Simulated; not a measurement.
# Uncharged defects in Si (diamond)

Each row is a formation energy against the perfect crystal and the reservoirs in brackets; V_X is an empty X site, X_Y an X atom on a Y site, X_i an atom off the sites. Values in eV.

Plane-wave PAW calculations with the program, its default PAW set, cutoff 420 eV, 500 eV for r2SCAN. The structures are at rest with PBE+D3(BJ), within the held lattices; other levels are single points on them. Neutral cells; Fermi-Dirac smearing of at most 0.05 eV in the solids, energies taken to zero width. The lattices are those relaxed with PBE+D3(BJ), so at other levels the solids can be strained, which adds to the spread. Larger cells are relaxed from a start prepared with the learned potential CHGNet, on a coarser mesh till forces fall under 0.03 eV/Å, which some starts already meet. A dispersion term (D3(BJ), or D4 for r2SCAN) was computed beside these levels and is taken off wherever the name lacks it. The PAW files were made for PBE and serve at the other functionals too. Space groups of crystals are read within 0.01 Å. Nuclei at rest; no vibrational terms. No structure search was made; lower ones may exist. Spin-orbit coupling is left out. Values are for these cell sizes. For As_Si + V_Si the state moves with the level: the defect cell, which has threefold symmetry (R3m), has a net moment of 0.2 μB with r2SCAN and r2SCAN+D4 and 0.0 μB with PBE, although the isolated neutral pair has one unpaired electron. Mesh and cell size may move defect energies by 0.1 eV or more. For some rows a cell is symmetric and got no random move, so less symmetric positions weren't tried.

| system | PBE | PBE+D3(BJ) | r2SCAN | r2SCAN+D4 |
|---|---|---|---|---|
| P_Si (216 sites; P (black phosphorus)) | 0.12 | 0.17 | 0.19 | 0.21 |
| 2 Te_Si (128 sites; 10.8 Å apart; Te (P3₁21)) | 3.82 | 3.44 | [?] | 4.01 |
| As_Si + V_Si (64 sites; V_Si amid 3 Si and the As; 2.1 Å apart; As (R-3m)) | 2.45 | 2.42 | 2.87 | 2.84 |
| 2 Te_Si (128 sites; 3.2 Å apart; Te (P3₁21)) | 3.46 | 3.09 | 3.60 | 3.47 |

Question: Complete the blanks.

Answer: 
- 2 Te_Si (128 sites; 10.8 Å apart; Te (P3₁21)), r2SCAN: 4.14
